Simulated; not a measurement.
The starting structures come from a database of crystals and need not be the phases stable at ambient conditions.

By PBEsol, the system below comes out a metal.

Input:

```xyz
6
Lattice="3.1855 0.0000 0.0000 -1.5927 5.5856 0.0000 0.0000 0.0000 4.9837" Properties=species:S:1:pos:R:3 pbc="T T T"
P      0.0000     0.7748     1.9073
P      1.5927     4.8107     4.3992
P      1.5927     3.3462     0.9934
P      0.0000     2.2394     3.4853
W      0.0000     4.5408     2.4967
W      1.5927     1.0447     0.0048
```

Space group of this cell: Cmc2_1. The cell is taken as given; by PBEsol its mean pressure is -3.5 GPa.

The current runs along the normal of the first two printed vectors. G/A is the ballistic (Sharvin) conductance per area of the perfect crystal, without scattering, from 30×18 wavevectors across the current (30×16 in the cells widened by 1.02). All runs by the program, plane waves and PAW, without spin-orbit coupling; the base is PBEsol.

```tsv
run	mean pressure (GPa)	G/A, both spins (10¹⁵ S/m²)
base	-3.5	0.23
all lengths scaled by 1.02	-14.1	…
lengths across the current scaled by 0.98, ions clamped	5.5	…
lengths across the current scaled by 1.02, ions clamped	-10.8	0.23
```

Task: Complete the blanks.

Result: 
- all lengths scaled by 1.02, G/A, both spins (10¹⁵ S/m²): 0.22
- lengths across the current scaled by 0.98, ions clamped, G/A, both spins (10¹⁵ S/m²): 0.22

The values differ by only one unit in the last digit, too little to read a trend with strain from these meshes.
